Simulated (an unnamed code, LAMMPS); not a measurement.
Crystalline C, 1000 atoms, one frame of classical dynamics at 300 K, cell scaled from the potential's lattice parameter to the PBE one and held. Cell 17.86 × 17.86 × 17.86 Å, C1000, 1000 atoms. Prepared with Erhart-Albe potential (SiC_Erhart-Albe.tersoff) (LAMMPS): 30 ps at 300 K at fixed volume, last frame. The 60 atoms nearest one atom, with forces from PBE, support functions at accuracy medium on the grid of 420 eV (unnamed code) on the whole cell:

```json
[
 {"x (Å)": "0.000", "y": "0.000", "z": "0.000", "Fx (eV/Å)": "0.14", "Fy": "1.54", "Fz": "0.76"},
 {"x (Å)": "-0.913", "y": "0.899", "z": "-0.870", "Fx (eV/Å)": "0.65", "Fy": "0.17", "Fz": "0.00"},
 {"x (Å)": "-0.897", "y": "-0.860", "z": "0.938", "Fx (eV/Å)": "-0.69", "Fy": "0.44", "Fz": "-0.87"},
 {"x (Å)": "0.931", "y": "-0.883", "z": "-0.905", "Fx (eV/Å)": "-1.17", "Fy": "0.88", "Fz": "1.47"},
 {"x (Å)": "0.893", "y": "0.989", "z": "0.918", "Fx (eV/Å)": "-0.26", "Fy": "-1.31", "Fz": "-1.33"},
 {"x (Å)": "0.011", "y": "-1.727", "z": "-1.755", "Fx (eV/Å)": "0.35", "Fy": "-1.52", "Fz": "-0.93"},
 {"x (Å)": "0.004", "y": "1.772", "z": "-1.735", "Fx (eV/Å)": "-0.18", "Fy": "0.98", "Fz": "-0.20"},
 {"x (Å)": "1.763", "y": "-1.750", "z": "0.023", "Fx (eV/Å)": "0.21", "Fy": "0.03", "Fz": "0.37"},
 {"x (Å)": "1.746", "y": "0.067", "z": "1.774", "Fx (eV/Å)": "0.65", "Fy": "0.47", "Fz": "0.22"},
 {"x (Å)": "-1.781", "y": "-0.017", "z": "-1.774", "Fx (eV/Å)": "-0.27", "Fy": "1.49", "Fz": "0.72"},
 {"x (Å)": "-0.036", "y": "-1.759", "z": "1.798", "Fx (eV/Å)": "0.70", "Fy": "0.83", "Fz": "-0.42"},
 {"x (Å)": "-1.807", "y": "-1.764", "z": "0.068", "Fx (eV/Å)": "-0.02", "Fy": "0.82", "Fz": "-0.86"},
 {"x (Å)": "1.839", "y": "-0.011", "z": "-1.775", "Fx (eV/Å)": "-1.98", "Fy": "1.16", "Fz": "0.30"},
 {"x (Å)": "-1.763", "y": "1.866", "z": "0.005", "Fx (eV/Å)": "-0.94", "Fy": "-0.91", "Fz": "0.04"},
 {"x (Å)": "-1.806", "y": "0.091", "z": "1.826", "Fx (eV/Å)": "0.13", "Fy": "-0.57", "Fz": "-1.16"},
 {"x (Å)": "-0.002", "y": "1.872", "z": "1.780", "Fx (eV/Å)": "0.04", "Fy": "-0.17", "Fz": "0.44"},
 {"x (Å)": "1.804", "y": "1.865", "z": "0.011", "Fx (eV/Å)": "-1.20", "Fy": "-1.09", "Fz": "-0.44"},
 {"x (Å)": "0.846", "y": "-0.800", "z": "2.629", "Fx (eV/Å)": "0.71", "Fy": "-1.48", "Fz": "1.96"},
 {"x (Å)": "0.887", "y": "0.882", "z": "-2.628", "Fx (eV/Å)": "0.65", "Fy": "0.94", "Fz": "-0.42"},
 {"x (Å)": "-0.903", "y": "-2.632", "z": "-0.869", "Fx (eV/Å)": "-0.41", "Fy": "0.81", "Fz": "-0.21"},
 {"x (Å)": "2.648", "y": "-0.834", "z": "0.925", "Fx (eV/Å)": "-0.25", "Fy": "0.08", "Fz": "-1.08"},
 {"x (Å)": "0.868", "y": "-2.643", "z": "0.910", "Fx (eV/Å)": "0.22", "Fy": "0.77", "Fz": "0.25"},
 {"x (Å)": "-0.854", "y": "-0.892", "z": "-2.668", "Fx (eV/Å)": "-0.99", "Fy": "1.49", "Fz": "0.05"},
 {"x (Å)": "2.653", "y": "0.942", "z": "-0.886", "Fx (eV/Å)": "1.28", "Fy": "0.03", "Fz": "0.40"},
 {"x (Å)": "-2.711", "y": "-0.849", "z": "-0.823", "Fx (eV/Å)": "0.93", "Fy": "-0.16", "Fz": "-1.08"},
 {"x (Å)": "0.888", "y": "2.719", "z": "-0.877", "Fx (eV/Å)": "-0.06", "Fy": "-0.29", "Fz": "0.60"},
 {"x (Å)": "-0.900", "y": "0.982", "z": "2.689", "Fx (eV/Å)": "-0.35", "Fy": "-0.71", "Fz": "-0.02"},
 {"x (Å)": "-2.705", "y": "0.984", "z": "0.901", "Fx (eV/Å)": "1.38", "Fy": "-0.17", "Fz": "0.75"},
 {"x (Å)": "-0.860", "y": "2.751", "z": "0.893", "Fx (eV/Å)": "-1.10", "Fy": "-0.13", "Fz": "-0.29"},
 {"x (Å)": "-0.022", "y": "-3.478", "z": "-0.006", "Fx (eV/Å)": "0.55", "Fy": "-1.50", "Fz": "0.66"},
 {"x (Å)": "-0.027", "y": "0.053", "z": "3.541", "Fx (eV/Å)": "-0.30", "Fy": "0.27", "Fz": "1.09"},
 {"x (Å)": "0.011", "y": "0.053", "z": "-3.550", "Fx (eV/Å)": "-0.20", "Fy": "-0.92", "Fz": "0.62"},
 {"x (Å)": "3.553", "y": "0.064", "z": "0.029", "Fx (eV/Å)": "0.02", "Fy": "-0.09", "Fz": "0.11"},
 {"x (Å)": "-3.594", "y": "0.085", "z": "0.053", "Fx (eV/Å)": "0.61", "Fy": "-0.18", "Fz": "-0.56"},
 {"x (Å)": "0.010", "y": "3.644", "z": "-0.020", "Fx (eV/Å)": "-0.34", "Fy": "-0.20", "Fz": "0.92"},
 {"x (Å)": "2.643", "y": "-2.648", "z": "-0.831", "Fx (eV/Å)": "1.05", "Fy": "0.57", "Fz": "-0.90"},
 {"x (Å)": "-0.922", "y": "-2.630", "z": "2.653", "Fx (eV/Å)": "-0.25", "Fy": "0.62", "Fz": "1.72"},
 {"x (Å)": "0.927", "y": "-2.641", "z": "-2.664", "Fx (eV/Å)": "-1.38", "Fy": "-0.17", "Fz": "0.01"},
 {"x (Å)": "-0.863", "y": "2.721", "z": "-2.611", "Fx (eV/Å)": "-1.27", "Fy": "-0.47", "Fz": "-1.43"},
 {"x (Å)": "-2.657", "y": "0.911", "z": "-2.670", "Fx (eV/Å)": "-0.34", "Fy": "0.83", "Fz": "0.49"},
 {"x (Å)": "2.694", "y": "-0.893", "z": "-2.643", "Fx (eV/Å)": "-0.09", "Fy": "0.65", "Fz": "-1.02"},
 {"x (Å)": "2.668", "y": "0.966", "z": "2.650", "Fx (eV/Å)": "-0.25", "Fy": "-0.75", "Fz": "0.87"},
 {"x (Å)": "-2.690", "y": "-2.647", "z": "0.956", "Fx (eV/Å)": "-1.02", "Fy": "1.24", "Fz": "-0.93"},
 {"x (Å)": "-2.725", "y": "-0.805", "z": "2.717", "Fx (eV/Å)": "1.31", "Fy": "-0.68", "Fz": "-1.03"},
 {"x (Å)": "2.695", "y": "2.733", "z": "0.854", "Fx (eV/Å)": "-0.38", "Fy": "0.86", "Fz": "1.19"},
 {"x (Å)": "-2.660", "y": "2.755", "z": "-0.899", "Fx (eV/Å)": "-0.28", "Fy": "-0.27", "Fz": "0.08"},
 {"x (Å)": "0.890", "y": "2.773", "z": "2.654", "Fx (eV/Å)": "-0.07", "Fy": "-0.78", "Fz": "0.95"},
 {"x (Å)": "3.514", "y": "-1.720", "z": "1.800", "Fx (eV/Å)": "1.27", "Fy": "-0.31", "Fz": "0.10"},
 {"x (Å)": "3.547", "y": "-1.759", "z": "-1.727", "Fx (eV/Å)": "1.06", "Fy": "0.63", "Fz": "-0.45"},
 {"x (Å)": "1.748", "y": "1.819", "z": "-3.520", "Fx (eV/Å)": "0.32", "Fy": "0.41", "Fz": "0.44"},
 {"x (Å)": "-3.562", "y": "-1.714", "z": "-1.775", "Fx (eV/Å)": "-0.51", "Fy": "-0.29", "Fz": "0.72"},
 {"x (Å)": "1.799", "y": "-3.522", "z": "-1.774", "Fx (eV/Å)": "-0.38", "Fy": "-0.51", "Fz": "0.42"},
 {"x (Å)": "1.775", "y": "-1.681", "z": "3.581", "Fx (eV/Å)": "-0.90", "Fy": "-0.71", "Fz": "-0.32"},
 {"x (Å)": "-1.746", "y": "-1.719", "z": "-3.582", "Fx (eV/Å)": "-1.07", "Fy": "-0.85", "Fz": "0.17"},
 {"x (Å)": "1.780", "y": "-3.509", "z": "1.837", "Fx (eV/Å)": "-0.70", "Fy": "0.30", "Fz": "-0.32"},
 {"x (Å)": "-1.804", "y": "-3.539", "z": "-1.756", "Fx (eV/Å)": "-0.01", "Fy": "1.38", "Fz": "-0.05"},
 {"x (Å)": "-1.822", "y": "-1.681", "z": "3.576", "Fx (eV/Å)": "-0.22", "Fy": "-2.22", "Fz": "-0.12"},
 {"x (Å)": "1.738", "y": "3.586", "z": "-1.752", "Fx (eV/Å)": "1.22", "Fy": "1.85", "Fz": "-0.79"},
 {"x (Å)": "1.765", "y": "1.857", "z": "3.528", "Fx (eV/Å)": "0.55", "Fy": "-0.36", "Fz": "1.43"},
 {"x (Å)": "-1.817", "y": "-3.548", "z": "1.802", "Fx (eV/Å)": "0.39", "Fy": "0.89", "Fz": "-0.29"}
]
```
